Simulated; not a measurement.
## MoSe2: pressure series

The parent structure is MoSe2 in the 2H-MoS2 type structure (space group P6_3/mmc, No. 194; a = 3.3049 Å, c = 13.0914 Å; layered, stacked along the Cartesian z axis).

Cell and atoms are relaxed at each pressure.

All numbers come from r2SCAN+rVV10, PAW, 500 eV (scalar-relativistic without spin-orbit coupling), earlier PAW set.

Candidates:
(a) pressure 30 GPa
(b) pressure 75 GPa
(c) pressure −1 GPa
(d) pressure 50 GPa

Base values:

The c/a ratio is 3.961.

Problem. Order them by c/a ratio, lowest first.

Solution. (a) pressure 30 GPa (3.728), (d) pressure 50 GPa (3.736), (b) pressure 75 GPa (3.768), (c) pressure −1 GPa (4.049)

The mesh was chosen for an insulator and is coarse for the gapless case. Load acts through the strain it causes; cell and atoms are relaxed under it. Stability against distortions was not tested. Competing high-pressure phases were not computed. The final runs are not spin-polarised.
